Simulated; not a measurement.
A computed series for Nb: response to strain

The reference is Nb in the bcc (W type) structure (space group Im-3m, No. 229; a = 3.310 Å). Axes: x, y, z lie along the cube axes.

Strains are applied to the cell and any free atomic positions relax; under biaxial strain the out-of-plane vector relaxes too; under stress the whole cell relaxes.

The values are results of an electronic-structure code, PBE, PAW, cutoff 420 eV, no SOC, not measurements.

Notes on the quantities. energy relative to the base: free energy F; pressure: mean of the normal stresses, compression positive.

| variant | space group | energy relative to the base | pressure | volume per atom |
|---|---|---|---|---|
| base | Im-3m (No. 229) | 0 meV/atom | 0.0 GPa | 18.13 Å³ |
| biaxial strain +3.81 %, plane normal [001], relaxed out of plane | I4/mmm (No. 139) | +31 meV/atom | -4.4 GPa | 18.68 Å³ |
| isotropic strain −1.37 % | Im-3m (No. 229) | +17 meV/atom | 7.6 GPa | 17.39 Å³ |
| uniaxial strain ε_xx = −0.28 % | I4/mmm (No. 139) | +0.1 meV/atom | 0.5 GPa | 18.08 Å³ |
| uniaxial strain ε_yy = +3.59 % | I4/mmm (No. 139) | +17 meV/atom | -5.5 GPa | 18.78 Å³ |
| uniaxial stress, 0.5 GPa tension along z | I4/mmm (No. 139) | +0.1 meV/atom | – | 18.14 Å³ |

Without a gap, meshes like the base's 20×20×20 leave anisotropic stresses uncertain by several tenths of a GPa, and small strain energies with them. Beyond what the load breaks, stability against distortions was not tested. All final runs are without spin polarisation.
